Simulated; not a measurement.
# Point defect N vacancy (broken-bond start) in wurtzite AlN

Method: PBE, PAW (plane waves to 420 eV). Cell: 96 sites, 3×2×2; final energies on a 2×2×2 shifted mesh. Sites at the start: the N site; a neighbour pushed 0.95 Å away from the vacancy. Energies of charged states are corrected for periodic images (point charge plus alignment at distant sites). Dielectric constants: PBE linear response of the host. Host gap at this level: 4.03 eV. These values are not converged in cell size to better than tenths of an eV. Levels are measured in PBE's own, too narrow, gap. Spin–orbit coupling is left out. Each state is the lowest found from its start.

Formation energies E_f are given with the Fermi level at the valence-band maximum. Chemical conditions: Al-rich (Δμ(N) = -2.74 eV; only phases computed here count, gases as isolated molecules at 0 K); N-rich (Δμ(N) = 0.00 eV; only phases computed here count, gases as isolated molecules at 0 K). Reference phases: N: N2 molecule in a box.

```
charge         moment (μB)  largest move off a lattice site (Å)  image correction with alignment (eV)  E_f, Al-rich (eV)  E_f, N-rich (eV)
------  ------------------  -----------------------------------  ------------------------------------  -----------------  ----------------
+2                     1.0                                 0.37                                  0.67              -0.40              2.33
+1      not spin-polarised                                 0.08                                  0.14              -0.26              2.48
0                      1.0                                 0.11                                  0.00               3.03              5.76
```

No other site or start that was run ended lower by more than 0.1 eV.

Transition levels above the valence-band maximum: ε(+2/+1) = 0.14 eV; ε(+1/0) = 3.29 eV. On the lower envelope of the three charge states run, inside the gap: (+2/+1) at 0.14 eV; (+1/0) at 3.29 eV. Charge +3 and negative charges were not run. With all four Al neighbours' dangling-bond states emptied, +3 may lie below +2 near the valence-band maximum, so these values don't show that +2 is stable there.

Flagged in the runs: a host whose relaxation on this sampling wasn't shown to rest, a strain field that reaches the edge of the cell.
